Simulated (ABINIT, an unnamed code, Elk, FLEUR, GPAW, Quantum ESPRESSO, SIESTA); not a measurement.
Rb2Te (Fm-3m, 3 atoms in the cell) computed with different codes at matched settings

Self-consistent single point.

```xyz
3
Lattice="0.0000 4.2811 4.2811 4.2811 0.0000 4.2811 4.2811 4.2811 0.0000" Properties=species:S:1:pos:R:3 pbc="T T T"
Rb     2.1406     2.1406     2.1406
Rb     6.4217     6.4217     6.4217
Te     0.0000     0.0000     0.0000
```

All programs got the same cell, k-point mesh and kind of occupations (in the unnamed code's words: kpoints.mp_grid.grid = 6 6 6; scf.occupations.method = fermi_dirac; scf.occupations.width = 0.02 eV); potentials, basis and cutoffs are each program's usual ones.

| code | model | pressure (GPa) | gap on the mesh (eV) | k-points | cutoff |
|---|---|---|---|---|---|
| Quantum ESPRESSO | LDA (PZ), GBRV 1.5 ultrasoft (LDA) pseudopotentials | -1.27 | 1.648 | 16 | 40 Ry |
| Elk | LDA (PW92), all-electron FP-LAPW, Elk's shipped species files, APW+lo basis with extra local orbitals | – | 1.654 | 16 | rgkmax 7.5 |
| FLEUR | LDA (Vosko-Wilk-Nusair), all-electron FLAPW (FLEUR), scalar-relativistic valence | – | 1.655 | 16 | Kmax 3.8 1/bohr |
| ABINIT | LDA (PW92), norm-conserving pseudopotentials (PseudoDojo nc-sr-04 LDA standard) | -1.27 | 1.648 | 16 | 1116 eV |
| SIESTA | LDA PW92, numerical atomic orbitals DZP, PseudoDojo LDA standard norm-conserving potentials (rewritten from UPF to PSML) | -1.28 | 1.407 | 132 | grid 400 Ry |
| GPAW | LDA (Perdew-Wang 92), GPAW PAW datasets LDA (gpaw-data 1.0.1) | -1.26 | 1.654 | 16 | 550 eV |
| unnamed code | LDA (PW92), PAW files made with PBE | -1.26 | 1.648 | 16 | 420 eV |

A dash marks a value that a program does not give, or that is left out as unsure.

Gaps are read on the mesh.

The spread over the programs that give each value: pressure within 0.02 GPa; gap on the mesh within 0.248 eV.

The starting cell comes from a database of computed structures (which also holds hypothetical and non-ambient phases and stackings), without a prior relaxation at this level. On the unnamed code's run: Spin-orbit coupling is off.

Q: Why do the programs differ, and what cannot be compared?

A: Differences of this kind can come from the potentials, where these differ, and from what each basis and cutoff leave unconverged. The valence holds different numbers of electrons (Quantum ESPRESSO 24, FLEUR 34, ABINIT 34, SIESTA 34, GPAW 24, the unnamed code 34). The zero of total energies and Fermi levels follows the potentials and each program's conventions, so they are not compared here. SIESTA uses small atom-centred bases, whose incompleteness enters pressures, forces and empty levels differently from a plane-wave cutoff. Elk and FLEUR treat all electrons, but the usual bases taken here (sphere radii, linearisation, local orbitals, empty states) were not tested for convergence, so the values are no reference for the others. The unnamed code's pressure is given at a fixed set of plane waves, as the other plane-wave codes print theirs. The same LDA comes in different parametrisations, which differ slightly. The programs reduce the same mesh by symmetry to different extents, which changes the work and not the result. In the gap, SIESTA (by 0.241) lies more than 0.12 eV from the median of the plane-wave programs.

Keys are those of the unnamed code.
